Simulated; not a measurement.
# What Nb on a Ta site, symmetric start does to Ta

The parent structure is a 12-atom supercell of Ta in the bcc (W type) structure (space group Im-3m, No. 229; a = 3.305 Å) at its relaxed geometry.

One thing is altered: a neutral Nb on a Ta site, symmetric start, atoms relaxed at fixed cell.

Calculations: r2SCAN/PAW, no SOC. Settings: 7×7×5 k-points, 0.05 eV Fermi–Dirac smearing.

```csv
quantity,base,changed,shift
pressure,-0.1 GPa,0.0 GPa,+0.03 GPa
energy gained by relaxation,–,0.01 eV,–
mean distance from the defect site to its nearest host atoms,5.41 bohr,5.40 bohr,-0.01 bohr
```

Final structure:

```yaml
crystal:
  lattice:
    - [-3.30485, 3.30485, 3.30485]
    - [3.30485, -3.30485, 3.30485]
    - [4.95727, 4.95727, -1.65242]
  atoms:
    - { symbol: Nb, position: [0.00000, 0.00000, 0.00000] }
    - { symbol: Ta, position: [0.00000, 0.50000, 0.00000] }
    - { symbol: Ta, position: [0.50000, 0.00000, 0.00000] }
    - { symbol: Ta, position: [0.50000, 0.50000, 0.00000] }
    - { symbol: Ta, position: [0.33180, 0.33180, 0.33307] }
    - { symbol: Ta, position: [0.16530, 0.16530, 0.66719] }
    - { symbol: Ta, position: [0.33511, 0.83187, 0.33391] }
    - { symbol: Ta, position: [0.16813, 0.66489, 0.66609] }
    - { symbol: Ta, position: [0.83187, 0.33511, 0.33391] }
    - { symbol: Ta, position: [0.66489, 0.16813, 0.66609] }
    - { symbol: Ta, position: [0.83470, 0.83470, 0.33281] }
    - { symbol: Ta, position: [0.66820, 0.66820, 0.66693] }
```

In so small a cell the defect repeats every few ångströms: this is an ordered compound, not a dilute defect. The defect started on the symmetric site and kept its symmetry, so it may sit on a saddle. The final runs are not spin-polarised. The defect cell is not spin-polarised.
